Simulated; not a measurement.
Symmetric slabs, relaxed from ideal cuts in 1x1 cells, of elemental solids: surface energy (J/m²) by functional, in the program (plane waves, PAW). All structures are PBE's; the other columns are single points with references at the same level. No spin-orbit coupling, Hubbard U or dispersion.

| system | PBE | LDA | PBEsol | RPBE | r2SCAN |
|---|---|---|---|---|---|
| hcp Mg (11-22), ideal cut with outer spacing 1.36 Å | 0.72 | 0.81 | 0.80 | 0.67 | 0.82 |
| hcp Mg (21-32), ideal cut with outer spacing 0.65 Å | 0.73 | 0.82 | 0.81 | 0.67 | 0.82 |
| hcp Lu (11-22), ideal cut with outer spacing 1.48 Å | 1.21 | 1.36 | 1.32 | 1.12 | 1.33 |
| fcc Au (210), ideal cut with outer spacing 0.93 Å | 0.92 | 1.43 | 1.27 | 0.69 | 1.11 |
| hcp Cd (11-22), ideal cut with outer spacing 1.34 Å | 0.46 | 0.85 | 0.73 | 0.28 | 0.64 |
| bcc Nb (211), ideal cut with outer spacing 1.35 Å | 2.36 | 2.67 | 2.60 | 2.20 | 2.51 |
| bcc K (111), ideal cut with outer spacing 1.52 Å | 0.13 | 0.15 | 0.14 | 0.11 | 0.14 |
| hcp Lu (10-12), ideal cut with outer spacing 0.68 Å | 1.14 | 1.33 | 1.27 | 1.03 | 1.24 |
| hcp Be (10-12), ideal cut with outer spacing 0.88 Å | 2.27 | 2.56 | 2.46 | 2.10 | 2.34 |
| hcp Cd (10-12), ideal cut with outer spacing 1.29 Å | 0.41 | 0.72 | 0.62 | 0.25 | 0.57 |
| fcc Ni, ferromagnetic (100), ideal cut with outer spacing 1.76 Å | 2.26 | 2.85 | 2.65 | 2.01 | – |
| hcp Os (20-21), ideal cut with outer spacing 0.19 Å | 3.57 | 4.14 | 4.01 | 3.34 | 3.84 |

The rows are a random draw from the class, without slabs that broke up, higher cuts of a face and adsorbates that left their site. Mean shift from PBE over these rows: LDA 0.29 J/m² (from 0.02 to 0.59, 12 rows); PBEsol 0.21 J/m² (from 0.01 to 0.44, 12 rows); RPBE -0.14 J/m² (from -0.25 to -0.02, 12 rows); r2SCAN 0.13 J/m² (from 0.01 to 0.27, 11 rows).

The program is a code for electronic structure.
